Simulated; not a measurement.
The reference is SiS2 (space group Ibam, No. 72; a = 6.019 Å, b = 9.396 Å, c = 5.545 Å; made of chains). Axes: x, y, z lie along a, b, c of the conventional cell.

It is then changed as follows: uniaxial strain ε_yy = +0.32 %, all other strain components held at zero, atoms relaxed at fixed cell.

Levels (PAW): PBEsol (420 eV, spin-orbit coupling left out); HSE06 (420 eV, no spin-orbit coupling).

The geometry is relaxed with PBEsol.

- PBEsol band gap = 2.81 eV

Task: Predict the band gap from HSE06.

Result: The band gap goes up by 1.20 eV to 4.01 eV.

Single points use the geometry relaxed with PBEsol. The hybrid gap comes from the SCF mesh plus the semilocal run's edge points and a few special points and is an upper bound. Stability against distortions was not tested. No dispersion term is included in the PBEsol runs.
